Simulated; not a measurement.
Start of a relaxation of (Al,In)As alloy cell Al7InAs8 (zinc blende start), prepared with a machine-learned potential:

```yaml
crystal:
  lattice:
    - [11.57547, 0.00003, -0.00002]
    - [0.00003, 11.57549, -0.00006]
    - [-0.00002, -0.00006, 11.57545]
  atoms:
    - { symbol: In, position: [0.50039, 0.00011, 0.00367] }
    - { symbol: Al, position: [0.75306, 0.24957, 0.00114] }
    - { symbol: Al, position: [0.75211, 0.99892, 0.25182] }
    - { symbol: Al, position: [0.99818, 0.99803, 0.99936] }
    - { symbol: In, position: [0.24792, 0.25189, 0.00178] }
    - { symbol: Al, position: [0.50095, 0.50105, 0.00241] }
    - { symbol: Al, position: [0.75257, 0.74758, 0.00561] }
    - { symbol: Al, position: [0.24908, 0.99967, 0.25349] }
    - { symbol: Al, position: [0.50045, 0.25038, 0.25316] }
    - { symbol: Al, position: [0.75047, 0.49998, 0.25064] }
    - { symbol: Al, position: [0.50110, 0.00152, 0.49818] }
    - { symbol: Al, position: [0.74938, 0.24856, 0.49779] }
    - { symbol: Al, position: [0.75362, 0.00349, 0.74602] }
    - { symbol: Al, position: [0.00012, 0.50059, 0.00297] }
    - { symbol: Al, position: [0.24632, 0.74974, 0.00092] }
    - { symbol: Al, position: [0.99820, 0.25115, 0.25226] }
    - { symbol: Al, position: [0.24841, 0.50179, 0.25180] }
    - { symbol: Al, position: [0.50132, 0.74804, 0.25225] }
    - { symbol: Al, position: [0.00014, 0.00012, 0.49926] }
    - { symbol: Al, position: [0.24942, 0.24979, 0.49953] }
    - { symbol: Al, position: [0.49659, 0.49650, 0.49609] }
    - { symbol: Al, position: [0.75382, 0.75350, 0.49634] }
    - { symbol: Al, position: [0.24429, 0.99772, 0.74734] }
    - { symbol: Al, position: [0.50185, 0.25190, 0.74491] }
    - { symbol: In, position: [0.75245, 0.49854, 0.75090] }
    - { symbol: Al, position: [0.00025, 0.75007, 0.25057] }
    - { symbol: Al, position: [0.00154, 0.50101, 0.49797] }
    - { symbol: Al, position: [0.24783, 0.74888, 0.49787] }
    - { symbol: Al, position: [0.00024, 0.24734, 0.74892] }
    - { symbol: Al, position: [0.24903, 0.49967, 0.74694] }
    - { symbol: In, position: [0.49677, 0.75027, 0.74925] }
    - { symbol: Al, position: [0.00137, 0.75143, 0.74829] }
    - { symbol: As, position: [0.63401, 0.13321, 0.13531] }
    - { symbol: As, position: [0.87527, 0.37589, 0.12658] }
    - { symbol: As, position: [0.87581, 0.12420, 0.37574] }
    - { symbol: As, position: [0.11601, 0.11701, 0.13374] }
    - { symbol: As, position: [0.38181, 0.38276, 0.13529] }
    - { symbol: As, position: [0.62596, 0.62502, 0.12673] }
    - { symbol: As, position: [0.87643, 0.87537, 0.12746] }
    - { symbol: As, position: [0.37428, 0.12580, 0.37569] }
    - { symbol: As, position: [0.62682, 0.37546, 0.37489] }
    - { symbol: As, position: [0.87595, 0.62459, 0.37351] }
    - { symbol: As, position: [0.62601, 0.12468, 0.62321] }
    - { symbol: As, position: [0.88345, 0.36671, 0.61537] }
    - { symbol: As, position: [0.87602, 0.12532, 0.87553] }
    - { symbol: As, position: [0.12401, 0.62506, 0.12735] }
    - { symbol: As, position: [0.36656, 0.86618, 0.13442] }
    - { symbol: As, position: [0.12560, 0.37455, 0.37527] }
    - { symbol: As, position: [0.37397, 0.62544, 0.37486] }
    - { symbol: As, position: [0.62471, 0.87582, 0.37433] }
    - { symbol: As, position: [0.12401, 0.12534, 0.62235] }
    - { symbol: As, position: [0.37365, 0.37516, 0.62318] }
    - { symbol: As, position: [0.62563, 0.62434, 0.60722] }
    - { symbol: As, position: [0.87669, 0.87539, 0.62374] }
    - { symbol: As, position: [0.37401, 0.12469, 0.85888] }
    - { symbol: As, position: [0.61740, 0.36690, 0.88314] }
    - { symbol: As, position: [0.88409, 0.63327, 0.88230] }
    - { symbol: As, position: [0.12291, 0.87435, 0.37568] }
    - { symbol: As, position: [0.12448, 0.62566, 0.62394] }
    - { symbol: As, position: [0.36634, 0.88324, 0.61469] }
    - { symbol: As, position: [0.11554, 0.38325, 0.86694] }
    - { symbol: As, position: [0.36614, 0.61659, 0.88340] }
    - { symbol: As, position: [0.64268, 0.87479, 0.87464] }
    - { symbol: As, position: [0.12446, 0.87514, 0.87519] }
```

Level of theory: PBE (plane waves to 420 eV, PAW). No spin–orbit coupling. Its k-point mesh 2×2×2 shifted by 0.5, 0.5, 0.5, Fermi–Dirac width 0.01 eV.

Held fixed: nothing of the cell; free forces relaxed under 0.03 eV/Å.

**Question.** What does it relax into, and how much energy is released?

**Answer.** The energy falls by 0.092 eV, and the end has space group P1.

```yaml
crystal:
  lattice:
    - [11.56373, 0.00124, 0.00031]
    - [0.00124, 11.56139, -0.00044]
    - [0.00031, -0.00044, 11.56662]
  atoms:
    - { symbol: In, position: [0.50170, 0.99999, 0.00260] }
    - { symbol: Al, position: [0.75199, 0.25021, 0.00216] }
    - { symbol: Al, position: [0.75204, 0.00009, 0.25241] }
    - { symbol: Al, position: [0.99834, 0.99837, 0.00016] }
    - { symbol: In, position: [0.24776, 0.25213, 0.00016] }
    - { symbol: Al, position: [0.49991, 0.49978, 0.00431] }
    - { symbol: Al, position: [0.75418, 0.75026, 0.00431] }
    - { symbol: Al, position: [0.24769, 0.99788, 0.25402] }
    - { symbol: Al, position: [0.50223, 0.25191, 0.25452] }
    - { symbol: Al, position: [0.75044, 0.50019, 0.24992] }
    - { symbol: Al, position: [0.49999, 0.00215, 0.49765] }
    - { symbol: Al, position: [0.75030, 0.24785, 0.49794] }
    - { symbol: Al, position: [0.75448, 0.00191, 0.74780] }
    - { symbol: Al, position: [0.00004, 0.50183, 0.00205] }
    - { symbol: Al, position: [0.24589, 0.74780, 0.00227] }
    - { symbol: Al, position: [0.99828, 0.24983, 0.25186] }
    - { symbol: Al, position: [0.24997, 0.50175, 0.25253] }
    - { symbol: Al, position: [0.49984, 0.74820, 0.25196] }
    - { symbol: Al, position: [0.99988, 0.99982, 0.49995] }
    - { symbol: Al, position: [0.25012, 0.25024, 0.49957] }
    - { symbol: Al, position: [0.49819, 0.49822, 0.49612] }
    - { symbol: Al, position: [0.75216, 0.75197, 0.49553] }
    - { symbol: Al, position: [0.24572, 0.99984, 0.74549] }
    - { symbol: Al, position: [0.50005, 0.24997, 0.74580] }
    - { symbol: In, position: [0.75203, 0.49795, 0.75047] }
    - { symbol: Al, position: [0.99977, 0.74971, 0.25023] }
    - { symbol: Al, position: [0.00217, 0.49992, 0.49762] }
    - { symbol: Al, position: [0.24756, 0.75003, 0.49789] }
    - { symbol: Al, position: [0.99960, 0.24825, 0.74755] }
    - { symbol: Al, position: [0.24771, 0.50014, 0.74792] }
    - { symbol: In, position: [0.49741, 0.74995, 0.74839] }
    - { symbol: Al, position: [0.00212, 0.75215, 0.74988] }
    - { symbol: As, position: [0.63254, 0.13223, 0.13450] }
    - { symbol: As, position: [0.87611, 0.37597, 0.12532] }
    - { symbol: As, position: [0.87550, 0.12391, 0.37604] }
    - { symbol: As, position: [0.11796, 0.11791, 0.13216] }
    - { symbol: As, position: [0.38088, 0.38073, 0.13468] }
    - { symbol: As, position: [0.62603, 0.62605, 0.12542] }
    - { symbol: As, position: [0.87555, 0.87556, 0.12755] }
    - { symbol: As, position: [0.37465, 0.12598, 0.37395] }
    - { symbol: As, position: [0.62696, 0.37546, 0.37612] }
    - { symbol: As, position: [0.87613, 0.62462, 0.37385] }
    - { symbol: As, position: [0.62622, 0.12463, 0.62380] }
    - { symbol: As, position: [0.88201, 0.36737, 0.61608] }
    - { symbol: As, position: [0.87613, 0.12615, 0.87528] }
    - { symbol: As, position: [0.12398, 0.62373, 0.12762] }
    - { symbol: As, position: [0.36758, 0.86771, 0.13234] }
    - { symbol: As, position: [0.12602, 0.37456, 0.37392] }
    - { symbol: As, position: [0.37396, 0.62540, 0.37613] }
    - { symbol: As, position: [0.62464, 0.87607, 0.37383] }
    - { symbol: As, position: [0.12385, 0.12548, 0.62299] }
    - { symbol: As, position: [0.37471, 0.37616, 0.62383] }
    - { symbol: As, position: [0.62561, 0.62420, 0.60963] }
    - { symbol: As, position: [0.87618, 0.87463, 0.62377] }
    - { symbol: As, position: [0.37384, 0.12374, 0.86065] }
    - { symbol: As, position: [0.61754, 0.36750, 0.88235] }
    - { symbol: As, position: [0.88245, 0.63236, 0.88176] }
    - { symbol: As, position: [0.12234, 0.87384, 0.37594] }
    - { symbol: As, position: [0.12461, 0.62605, 0.62388] }
    - { symbol: As, position: [0.36703, 0.88210, 0.61587] }
    - { symbol: As, position: [0.11537, 0.38220, 0.86734] }
    - { symbol: As, position: [0.36749, 0.61740, 0.88246] }
    - { symbol: As, position: [0.64059, 0.87401, 0.87451] }
    - { symbol: As, position: [0.12601, 0.87601, 0.87534] }
```
